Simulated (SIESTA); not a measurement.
**A self-consistent single point of CaAlSiH (P1, 4 atoms in the cell) with SIESTA**

Level of theory: GGA PBEsol, numerical atomic orbitals DZP, PseudoDojo PBEsol standard norm-conserving potentials (rewritten from UPF to PSML) run with SIESTA.

This input was run:

```
# files in the folder: Ca.psml Al.psml Si.psml H.psml (PseudoDojo PBEsol standard)
SystemName  CaAlSiH
SystemLabel siesta

NumberOfAtoms                4
NumberOfSpecies              4
%block ChemicalSpeciesLabel
  1 20 Ca
  2 13 Al
  3 14 Si
  4 1 H
%endblock ChemicalSpeciesLabel
LatticeConstant              1.0 Ang
%block LatticeVectors
     4.143280000    0.000000000    0.000000000
    -2.071640000    3.588186000    0.000000000
     0.000000000    0.000000000    4.698230000
%endblock LatticeVectors
AtomicCoordinatesFormat      Bohr
%block AtomicCoordinatesAndAtomicSpecies
    -0.032692764   -0.006773908    8.864730797  1
     3.951373273    2.232311252    4.072320942  2
    -0.014563176    4.526231843    5.036121056  3
     3.925551039    2.289146986    0.730885008  4
%endblock AtomicCoordinatesAndAtomicSpecies

XC.functional                GGA
XC.authors                   PBEsol
PAO.BasisSize                DZP
PAO.EnergyShift              0.01 Ry
MeshCutoff                   400 Ry
%block kgrid.MonkhorstPack
    8   0   0  0.0
    0   8   0  0.0
    0   0   6  0.0
%endblock kgrid.MonkhorstPack
OccupationFunction           FD
ElectronicTemperature        232.09 K

MaxSCFIterations             150
SCF.Mixer.Method             Pulay
SCF.Mixer.Weight             0.1
SCF.Mixer.History            6
SCF.DM.Tolerance             1.0E-04
Diag.ParallelOverK           true
WriteForces                  true
```

Output (repeated stretches shortened):

```
reinit: Reading from file input.fdf

reinit: System Name: CaAlSiH
reinit: System Label: siesta

coor:   Atomic-coordinates input format  =     Cartesian coordinates
coor:                                            (in Bohr units)

siesta: Atomic coordinates (Bohr) and species
siesta:     -0.03269  -0.00677   8.86473  1        1
siesta:      3.95137   2.23231   4.07232  2        2
siesta:     -0.01456   4.52623   5.03612  3        3
siesta:      3.92555   2.28915   0.73089  4        4

siesta: System type = bulk

initatomlists: Number of atoms, orbitals, and projectors:      4    40    59

siesta: ******************** Simulation parameters ****************************
redata: Spin configuration                          = none
redata: Time-Reversal Symmetry                      = T
redata: Number of Atomic Species                    =        4
redata: Mesh Cutoff                                 =   400.0000 Ry
redata: Net charge of the system                    =     0.0000 |e|
redata: Min. number of SCF Iter                     =        0
redata: Max. number of SCF Iter                     =      150
redata: SCF convergence failure will abort job
redata: SCF mix quantity                            = Hamiltonian
redata: Mix DM or H after convergence               =   F
redata: Recompute H after scf cycle                 =   F
redata: Mix DM in first SCF step                    =   T
redata: No kicks to SCF
redata: DM Mixing Weight for Kicks                  =     0.5000
redata: Require Harris convergence for SCF          =   F
redata: Harris energy tolerance for SCF             =     0.000100 eV
redata: Require DM convergence for SCF              =   T
redata: DM tolerance for SCF                        =     0.000100
redata: Require EDM convergence for SCF             =   F
redata: EDM tolerance for SCF                       =     0.001000 eV
redata: Require H convergence for SCF               =   T
redata: Hamiltonian tolerance for SCF               =     0.001000 eV
redata: Require (free) Energy convergence for SCF   =   F
redata: (free) Energy tolerance for SCF             =     0.000100 eV
redata: Using DFT-D3 dispersion                     =   F
redata: Using Saved Data (generic)                  =   F
redata: Method of Calculation                       = Diagonalization
redata: Electronic Temperature                      =   232.0900 K
redata: Number of TDED substeps                     =        3
redata: Dynamics option                             = Single-point calculation
redata: Save all siesta data in one NC              =   F
redata: ***********************************************************************

%block SCF.Mixers
  Pulay
%endblock SCF.Mixers

%block SCF.Mixer.Pulay
  # Mixing method
  method pulay
  variant stable

  # Mixing options
  weight 0.1000
  weight.linear 0.1000
  history 6
%endblock SCF.Mixer.Pulay

DM_history_depth set to one: no extrapolation allowed by default for geometry relaxation
Size of DM history Fstack: 1
Total number of electrons:    18.000000
Total ionic charge:    18.000000

* ProcessorY, Blocksize:    1  41

* Orbital distribution balance (max,min):    40    40

k-point displ. along   1 input, could be:     0.00    0.50
k-point displ. along   2 input, could be:     0.00    0.50
k-point displ. along   3 input, could be:     0.00    0.50
 Kpoints in:          240 . Kpoints trimmed:          223

siesta: k-grid: Number of k-points = 223
siesta: k-points from Monkhorst-Pack grid
siesta: k-cutoff (effective) =    14.095 Ang
siesta: k-point supercell and displacements
siesta: k-grid:     8     0     0      0.000
siesta: k-grid:     0     8     0      0.000
siesta: k-grid:     0     0     6      0.000

diag: Algorithm                                     = D&C
diag: Parallel over k                               =   F
diag: Use parallel 2D distribution                  =   F
diag: Parallel block-size                           = 41
diag: Parallel distribution                         =     1 x     1
diag: Used triangular part                          = Lower
diag: Absolute tolerance                            =  0.100E-15
diag: Orthogonalization factor                      =  0.100E-05
diag: Memory factor                                 =  1.0000

superc: Internal auxiliary supercell:     7 x     7 x     5  =     245
superc: Number of atoms, orbitals, and projectors:    980   9800  14455

                        Single-point calculation

superc: Internal auxiliary supercell:     7 x     7 x     5  =     245
superc: Number of atoms, orbitals, and projectors:    980   9800  14455

outcell: Unit cell vectors (Ang):
        4.143280    0.000000    0.000000
       -2.071640    3.588186    0.000000
        0.000000    0.000000    4.698230

outcell: Cell vector modules (Ang)   :    4.143280    4.143280    4.698230
outcell: Cell angles (23,13,12) (deg):     90.0000     90.0000    120.0000
outcell: Cell volume (Ang**3)        :     69.8479
new_DM -- step:     1
Initializing Density Matrix...

Attempting to read DM from file... Failed...
DM filled with atomic data:

InitMesh: MESH = 48 x 48 x 60 = 138240
InitMesh: Mesh cutoff (required, used) =   400.000   450.750 Ry

stepf: Fermi-Dirac step function

        iscf     Eharris(eV)        E_KS(eV)     FreeEng(eV)     dDmax    Ef(eV) dHmax(eV)
   scf:    1    -1237.067965    -1244.302197    -1244.302197  1.767621 -4.908240  4.273713
   scf:    2    -1244.565183    -1244.435935    -1244.435935  0.025019 -4.746771  3.638971
   scf:    3    -1244.946834    -1244.752134    -1244.752136  0.128239 -4.352458  0.258687
   scf:    4    -1244.760532    -1244.757169    -1244.757173  0.009518 -4.343627  0.078824
   scf:    5    -1244.757812    -1244.757608    -1244.757611  0.005270 -4.354700  0.087729
   scf:    6    -1244.757754    -1244.757689    -1244.757692  0.003030 -4.354661  0.028790
   scf:    7    -1244.757712    -1244.757702    -1244.757704  0.002316 -4.355308  0.003096
   scf:    8    -1244.757702    -1244.757702    -1244.757705  0.000040 -4.355062  0.002029
   scf:    9    -1244.757703    -1244.757702    -1244.757705  0.000407 -4.354956  0.000332
   scf:   10    -1244.757702    -1244.757702    -1244.757705  0.000013 -4.354947  0.000283

SCF Convergence by DM+H criterion
max |DM_out - DM_in|         :     0.0000128447
max |H_out - H_in|      (eV) :     0.0002834265
SCF cycle converged after 10 iterations

Using DM_out to compute the final energy and forces

siesta: E_KS(eV) =            -1244.7577

siesta: E_KS - E_eggbox =     -1244.7577

siesta: Atomic forces (eV/Ang):
     1    0.101266    0.019856    0.215679
     2   -0.303433    0.195657   -0.053547
     3    0.238482   -0.159829   -0.275328
     4   -0.036587   -0.056451    0.112583
   Tot   -0.000273   -0.000767   -0.000612
   Max    0.303433
   Res    0.174598    sqrt( Sum f_i^2 / 3N )
   Max    0.303433    constrained

Stress tensor Voigt[x,y,z,yz,xz,xy] (kbar):      -29.78      -34.44      -44.81        0.63       -2.17       -2.25
(Free)E + p*V (eV/cell)    -1243.1733
Target enthalpy (eV/cell)    -1244.7577

siesta: Program's energy decomposition (eV):
siesta: Ebs     =      -356.027728
siesta: Eions   =      2105.822520
siesta: Ena     =       572.190489
siesta: Ekin    =       432.313011
siesta: Enl     =       116.081803
siesta: Eso     =         0.000000
siesta: Edftu   =         0.000000
siesta: DEna    =        16.774614
siesta: DUscf   =         0.987153
siesta: DUext   =         0.000000
siesta: Ex      =      -251.893480
siesta: Ec      =       -25.388771
siesta: Exc     =      -277.282251
siesta: Eharris =     -1244.757702
siesta: Etot    =     -1244.757702
siesta: FreeEng =     -1244.757705

siesta: Atomic forces (eV/Ang):
siesta:      1    0.101266    0.019856    0.215679
siesta:      2   -0.303433    0.195657   -0.053547
siesta:      3    0.238482   -0.159829   -0.275328
siesta:      4   -0.036587   -0.056451    0.112583
siesta: ----------------------------------------
siesta:    Tot   -0.000273   -0.000767   -0.000612

siesta: Stress tensor (static) (eV/Ang**3):
siesta:    -0.018586   -0.001404   -0.001352
siesta:    -0.001404   -0.021493    0.000394
siesta:    -0.001352    0.000394   -0.027971

siesta: Cell volume =         69.847924 Ang**3

siesta: Pressure (static):
siesta:                Solid            Molecule  Units
siesta:           0.00024705          0.00028476  Ry/Bohr**3
siesta:           0.02268348          0.02614500  eV/Ang**3
siesta:          36.34294238         41.88891436  kBar
```

The run converged in 10 iterations.

The starting cell comes from a database of computed structures (which also holds hypothetical and non-ambient phases and stackings), without a prior relaxation at this level. Its atoms were displaced at random from the sites of space group no. 156. Values carry the incompleteness of an atom-centred basis. With a pressure of about 4 GPa the cell is away from its equilibrium volume at this level.
